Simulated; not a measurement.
# SiC: response to strain

Take SiC in the zinc blende structure (space group F-43m, No. 216; a = 4.380 Å) as the base. Axes: x, y, z lie along the cube axes.

Strains are applied to the cell and any free atomic positions relax.

All numbers come from PBE, no SOC.

Notes on the quantities. energy relative to the base: free energy F.

| variant | band gap | smallest direct gap | energy relative to the base | shortest interatomic distance |
|---|---|---|---|---|
| base | 1.37 eV | 4.53 eV | 0 meV/atom | 1.896 Å |
| tensor shear ε_xy = +1.14 % | 1.24 eV | 4.30 eV | +4.1 meV/atom | … |
| tensor shear ε_xy = +1.71 % | 1.15 eV | 4.17 eV | +9.2 meV/atom | … |
| tensor shear ε_xy = +0.86 % | 1.28 eV | 4.36 eV | +2.3 meV/atom | … |
| tensor shear ε_xy = +2.00 % | 1.10 eV | 4.10 eV | +13 meV/atom | 1.881 Å |
| tensor shear ε_xy = +0.57 % | 1.31 eV | 4.42 eV | +1.0 meV/atom | 1.892 Å |
| tensor shear ε_xy = +1.43 % | 1.19 eV | 4.24 eV | +6.4 meV/atom | … |
| tensor shear ε_xy = +0.29 % | 1.34 eV | 4.48 eV | +0.3 meV/atom | 1.894 Å |

### Question
Some entries are withheld; estimate them.

### Answer

- tensor shear ε_xy = +1.14 %, shortest interatomic distance: 1.888 Å
- tensor shear ε_xy = +1.71 %, shortest interatomic distance: 1.883 Å
- tensor shear ε_xy = +0.86 %, shortest interatomic distance: 1.890 Å
- tensor shear ε_xy = +1.43 %, shortest interatomic distance: 1.885 Å

No phonon test of stability was made.
